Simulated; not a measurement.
System: fluorite SrF₂. Method: rVV10 (plane waves, PAW).

Input file:

Input:
```yaml
crystal:
  lattice:
    - [0.0, 2.9293280358, 2.9293280358]
    - [2.9293280358, 0.0, 2.9293280358]
    - [2.9293280358, 2.9293280358, 0.0]
  atoms:
    - { symbol: Sr, position: [0.0, 0.0, 0.0] }
    - { symbol: F, position: [0.25, 0.25, 0.25] }
    - { symbol: F, position: [0.75, 0.75, 0.75] }
basis:
  ecutwfc: 520
  ecutrho_ratio: 4
  xc_grid: 2
kpoints:
  mp_grid: { grid: [10, 10, 10] }
hamiltonian:
  xc: { exchange: rpw86, correlation: pbe }
  dispersion: rvv10
  pseudopotentials: { kind: paw }
scf:
  occupations: { method: fermi_dirac, width: 0.01 }
  convergence: { dr2_threshold: 0.0000000003 }
output:
  forces: true
  stress: true
  eigenvalues: true
```

The run printed, among other lines:

```
Crystal: 3 atoms, lattice volume = 50.273 Å³
Basis set: ecut = 520 eV, 1363 PW (Γ), exchange–correlation on 64×64×64 points (8 copies of the dense FFT grid, shifted against one another)
Bands: 16, of which v1, the nominal top of the filled ones, is band 12 counted from 1 (11 counted from 0)
Symmetry: 48 space group operations
Space group: Fm-3m (ITA 225), of the structure as read, at distance tolerance 3.7e-5 Å
k-points: 47 of 1000
Functional: x = rpw86, c = pbe(β = 0.06672455060314922) + rvv10(b = 6.3, C = 0.0093)
SCF iter   1: F=—  HF=-5213.304768 eV  |F-HF|=—  |Δ(HF+E_count)|=         —  Δρ=5.60e-3  dr2=5.29e-3
SCF iter   2: F=—  HF=-5213.305307 eV  |F-HF|=—  |Δ(HF+E_count)|=   5.39e-4  Δρ=2.20e-3  dr2=1.52e-3
  ...
SCF iter   7: F=—  HF=-5213.304944 eV  |F-HF|=—  |Δ(HF+E_count)|=   4.60e-9  Δρ=1.53e-6  dr2=8.19e-10
SCF iter   8: F=-5213.304944 eV  HF=-5213.304944 eV  |F-HF|=1.46e-11  |Δ(HF+E_count)|=  2.13e-10  Δρ=1.96e-7  dr2=1.83e-11
SCF 1 converged in 8 iterations: F = -5213.304944 eV  dr2 = 1.83e-11
SCF converged after 8 iterations
Free energy (F): -5213.304944 eV
Internal energy: -5213.304944 eV  (E = F + TS)
E sigma→0 (E₀):  -5213.304944 eV
Fermi energy:    5.870994 eV
--- Forces (eV/Å), atoms counted from 1 ---
  atom   1  Sr    -0.00000000     0.00000000     0.00000000
  atom   2  F     -0.00000000    -0.00000000    -0.00000000
  atom   3  F      0.00000000     0.00000000    -0.00000000
--- Stress (GPa, compression-positive) ---
       -1.375612       0.000000      -0.000000
        0.000000      -1.375612      -0.000000
        0.000000       0.000000      -1.375612
  P = ⅓ Tr σ = -1.3756 GPa (-13.756 kbar)
```

The cell is one volume of an energy–volume scan, off the minimum.

The PAW data were made under PBE.
